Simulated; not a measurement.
Consider InHO₂ (space group Pmn2_1, No. 31; a = 3.292 Å, b = 4.563 Å, c = 5.294 Å). Axes: x, y, z lie along a, b, c of the conventional cell.

One thing is altered: compressive biaxial strain of 4.98 % in the plane normal to [001], as in epitaxy on a mismatched substrate; the out-of-plane cell vector and the atoms relax.

Levels (PAW): PBEsol (420 eV, spin-orbit coupling left out); r2SCAN (500 eV, without spin-orbit coupling); HSE06 (420 eV, no spin-orbit coupling).

One geometry, relaxed with PBEsol, under each level:

```tsv
level	band gap	lowest conduction level above the VBM at special points	pressure
PBEsol	2.06 eV	Γ 2.06 eV; Z 4.75 eV; Y 4.83 eV; T 5.87 eV	9.10 GPa
r2SCAN	2.73 eV	Γ 2.73 eV; Z 5.45 eV; Y 5.59 eV; T 6.65 eV	8.85 GPa
HSE06	3.75 eV	Γ 3.75 eV; Z 6.55 eV; Y 6.68 eV	–
```

Single points use the geometry relaxed with PBEsol. Their cutoffs differ, which shifts pressures a little. Stability against distortions was not tested.
